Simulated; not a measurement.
Al₄C₃ (R-3m, No. 166) was calculated with r²SCAN (PAW).

Settings: plane-wave cutoff 500 eV, 14×14×14 k mesh, Fermi–Dirac smearing 0.05 eV, scalar-relativistic PAW data made under PBE.

Cell (relaxed at this level):

```
CELL_PARAMETERS angstrom
      8.37210    -1.66856    -0.00349
      8.37210     1.66856    -0.00349
      8.04076     0.00000     2.86748
ATOMIC_POSITIONS crystal
  Al 0.13013 0.13013 0.13013
  Al 0.86987 0.86987 0.86987
  Al 0.29348 0.29348 0.29348
  Al 0.70652 0.70652 0.70652
  C  0.21675 0.21675 0.21675
  C  0.78325 0.78325 0.78325
  C  0.00000 0.00000 0.00000
```

Problem. What does this level give for the band gap?

Solution. 
* **band gap**: 1.71 eV (on the SCF k mesh)

Computed values are for the static lattice.

Computing time: roughly 100 core-seconds.
